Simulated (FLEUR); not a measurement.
Worked example: self-consistent single point of La3Ga (Pm-3m, 4 atoms in the cell) in FLEUR.

Computed with FLEUR with PBEsol, all-electron FLAPW (FLEUR), scalar-relativistic valence with spin-orbit coupling in second variation.

```xyz
4
Lattice="4.9307 0.0000 0.0000 0.0000 4.9307 0.0000 0.0000 0.0000 4.9307" Properties=species:S:1:pos:R:3 pbc="T T T"
La     0.0000     2.4653     2.4653
La     2.4653     0.0000     2.4653
La     2.4653     2.4653     0.0000
Ga     0.0000     0.0000     0.0000
```

Reference input (self-consistent single point, DFT, PBEsol, all-electron FLAPW (FLEUR), scalar-relativistic valence): Kmax = 3.8 1/bohr; GmaxXC = 15.2 1/bohr; xcFunctional = PBEs; jspins = 1; l_soc = F; mode = gauss; fermiSmearingEnergy = 0.00999582 Htr; mesh (inpgen div1-3) = 5 5 5; inpgen gamma flag = false; Gmax = 15.2 1/bohr; numbands = 0; maxIterBroyd = 40. This run's input differs from it in these lines:

```diff
@@ -18,2 +18,3 @@
 &kpt div1=5 div2=5 div3=5 /
+&soc 0.0 0.0 /
 &end /
@@ -31,5 +32,5 @@
       <magnetism jspins="1"/>
-      <soc l_soc="F" theta="0.0" phi="0.0" spav="F"/>
+      <soc l_soc="T" theta="0.0" phi="0.0" spav="F"/>
       <expertModes spex="0" secvar="F"/>
-      <geometryOptimization l_f="T" forcealpha="1.0" forcemix="BFGS" epsdisp="0.00001" epsforce="0.00001"/>
+      <geometryOptimization l_f="F" forcealpha="1.0" forcemix="BFGS" epsdisp="0.00001" epsforce="0.00001"/>
       <ldaU l_linMix="F" mixParam="0.05" spinf="1.0"/>
@@ -83,2 +84,5 @@
          <relPos label="                   2">1.000/2.000 .0000000000 1.000/2.000</relPos>
+         <force calculate="T" relaxXYZ="TTT"/>
+      </atomGroup>
+      <atomGroup species="Lanthanum (La)">
          <relPos label="                   3">1.000/2.000 1.000/2.000 .0000000000</relPos>
```

Output (repeated stretches shortened):

```
 Iteration:     1   Distance:       4.48517748 me/bohr^3
 Iteration:     2   Distance:       4.15926498 me/bohr^3
 Iteration:     3   Distance:       2.44000666 me/bohr^3
 Iteration:     4   Distance:       0.56483008 me/bohr^3
 Iteration:     5   Distance:       0.35393394 me/bohr^3
   [... 8 lines left out ...]
 Iteration:    14   Distance:       0.00015322 me/bohr^3
 Iteration:    15   Distance:       0.00003386 me/bohr^3
 Iteration:    16   Distance:       0.00001057 me/bohr^3
 Iteration:    17   Distance:       0.00000998 me/bohr^3
 Run finished successfully
 Stop message:
   all done

[file out, last iteration]
             iter=     17
[...]
          total density-effective poten   -4.6066582095E+04
          total charge density-energy d   -6.7681290152E+02
 Updated energy parameters for spin:           1
[...]
 fermi energy and band-weighting factors:
   [... 15 lines left out ...]

[...]
FERMIE:
          first approx. to ef    (T=0)  :   0.389203 htr   (energy of the highest occ. eigenvalue)
          number of occ. states  (T=0)  :        971
          first approx. to seigv (T=0)  : -12.078316 htr
          sum of weights of occ. states :  46.048000
          sum of semicore charge        :   0.000000 e
          fermi energy=   0.38643 har   work function= -10.51517 ev
          number of valence electrons=  92.00001
   [... lines left out ...]
          total moment                 =     0.00000
 Direct bandgap for spin            1 :    5.4866225469467622E-003  Htr
   [... lines left out ...]
          total charge for spin  1=   46.000003
          interst. charge =       8.558932
          mt charge=              8.437175    8.437175   12.129546
          total charge  =   46.000003
               n    l     j    energy       weight
   [... 11 lines left out ...]
          atom type    1  (spin 1)
          0.00042694  electrons lost from core.
               n    l     j    energy       weight
```

The run converged in 17 iterations. 

The starting cell comes from a database of computed structures (which also holds hypothetical and non-ambient phases and stackings), without a prior relaxation at this level. Values depend on the basis (sphere radii, cutoffs, local orbitals), which need not be converged. The log's line on a gap gives a spacing of levels on this mesh, which the program prints for metals too.

Cost on one core of a shared machine: roughly 2 min.
